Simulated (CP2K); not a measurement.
Several settings converged on a (110) slab of AlN (cut from a parent of space group no. 216; 8 atoms in the cell)

```yaml
crystal:
  lattice:
    - [4.40190, 0.00000, 0.00000]
    - [0.00000, 3.11261, 0.00000]
    - [0.00000, 0.00000, 18.66889]
  atoms:
    - { symbol: Al, position: [0.00000, 0.75000, 0.45832] }
    - { symbol: Al, position: [0.50000, 0.25000, 0.37495] }
    - { symbol: Al, position: [0.00000, 0.75000, 0.62504] }
    - { symbol: Al, position: [0.50000, 0.25000, 0.54168] }
    - { symbol: N, position: [0.25000, 0.75000, 0.37495] }
    - { symbol: N, position: [0.75000, 0.25000, 0.45832] }
    - { symbol: N, position: [0.25000, 0.75000, 0.54168] }
    - { symbol: N, position: [0.75000, 0.25000, 0.62504] }
```

Base method: CP2K with PBEsol, GPW, DZVP-MOLOPT-SR-GTH basis, GTH-PBE potentials (GTH_POTENTIALS).

Base settings: CUTOFF = 400 Ry; REL_CUTOFF = 50 Ry; SMEAR/METHOD = FERMI_DIRAC; ELECTRONIC_TEMPERATURE = 580.23 K; KPOINTS/SCHEME = MONKHORST-PACK 3 4 1; GAMMA_CENTERED = T; XC_FUNCTIONAL = PBE:PBESOL; Al/BASIS_SET = DZVP-MOLOPT-SR-GTH-q3; Al/POTENTIAL = GTH-PBE-q3; N/BASIS_SET = DZVP-MOLOPT-SR-GTH-q5.

**The vacuum**

The mesh stays at the base's, so the ladder's end is converged at best in this setting alone.

Only quantities that move along the ladder and can be compared are tabulated; forces are left out, as grid noise moves with the cell; the gap is left out on so coarse a mesh.

| vacuum between outermost atoms (Å) | free energy less the last step's (meV/atom) |
|---|---|
| 3.0 | -104.44 |
| 4.0 | -18.37 |
| 5.0 | -3.10 |
| 6.0 | -0.63 |
| 7.0 | 0.00 |
| 8.0 | 0.09 |
| 10.0 | 0.22 |
| 12.0 | -0.03 |
| 14.0 | 0.04 |
| 17.0 | -0.01 |
| 20.0 | 0.24 |
| 30.0 | 0.00 |

Smallest vacuum between outermost atoms (Å) that holds the free energy within 0.5 meV/atom of the last step, with all finer ones: 7.0; the step before is off by 0.63 meV/atom.

**The k-point mesh**

Moved along: GAMMA_CENTERED.

Only quantities that move along the ladder and can be compared are tabulated.

| KPOINTS/SCHEME | free energy less the last step's (meV/atom) | largest difference of a force vector from the last step's (eV/Å) | gap on the mesh (eV) |
|---|---|---|---|
| MONKHORST-PACK 2 2 1 | 144.64 | 0.329 | 1.067 |
| MONKHORST-PACK 2 3 1 | 22.42 | 0.126 | 1.202 |
| MONKHORST-PACK 3 4 1 | 5.54 | 0.035 | 1.174 |
| MONKHORST-PACK 4 5 1 | 1.40 | 0.015 | 1.220 |
| MONKHORST-PACK 4 6 1 | 0.65 | 0.010 | 1.182 |
| MONKHORST-PACK 5 7 1 | 0.21 | 0.005 | 1.199 |
| MONKHORST-PACK 6 8 1 | 0.07 | 0.002 | 1.184 |
| MONKHORST-PACK 7 9 1 | 0.03 | 0.001 | 1.190 |
| MONKHORST-PACK 8 11 1 | 0.01 | 0.000 | 1.185 |
| MONKHORST-PACK 9 12 1 | 0.00 | 0.000 | 1.183 |
| MONKHORST-PACK 12 17 1 | 0.00 | 0.000 | 1.182 |
| MONKHORST-PACK 14 20 1 | 0.00 | 0.000 | 1.183 |

Coarsest KPOINTS/SCHEME that holds the free energy within 0.5 meV/atom of the last step, with all finer ones: MONKHORST-PACK 5 7 1; the step before is off by 0.65 meV/atom.

Coarsest KPOINTS/SCHEME that holds the forces within 0.02 eV/Å of the last step, with all finer ones: MONKHORST-PACK 4 5 1; the step before is off by 0.035 eV/Å.

The gap on the mesh jumps up and down from mesh to mesh; it is no smooth measure of convergence.

**The cutoff of the density grid**

The mesh stays at the base's, so the ladder's end is converged at best in this setting alone.

Only quantities that move along the ladder and can be compared are tabulated; the gap is left out on so coarse a mesh.

```csv
CUTOFF,free energy less the last step's (meV/atom),largest difference of a force vector from the last step's (eV/Å)
200 Ry,0.09,0.079
240 Ry,-0.28,0.029
280 Ry,-0.67,0.080
340 Ry,-0.33,0.003
400 Ry,0.00,0.027
480 Ry,-0.19,0.029
600 Ry,-0.08,0.021
800 Ry,0.00,0.000
```

Coarsest CUTOFF that holds the free energy within 0.5 meV/atom of the last step, with all finer ones: 340 Ry; the step before is off by 0.67 meV/atom.

Coarsest CUTOFF that holds the forces within 0.01 eV/Å: not settled: the last two steps still differ by 0.021 eV/Å, over half the tolerance, so the ladder does not show it.

On the base run: the starting cell has typed, rounded lattice constants, without a prior relaxation at this level. The slab is cut from that crystal, and its faces are unrelaxed. Its lattice was rescaled by up to half a per cent. Spin polarisation is off, though cut faces can carry moments; a gap of a slab can lie between surface states. Values carry the incompleteness of an atom-centred basis. The potentials were made for another functional than the one used. In the base run, forces exceed 1 eV/Å.
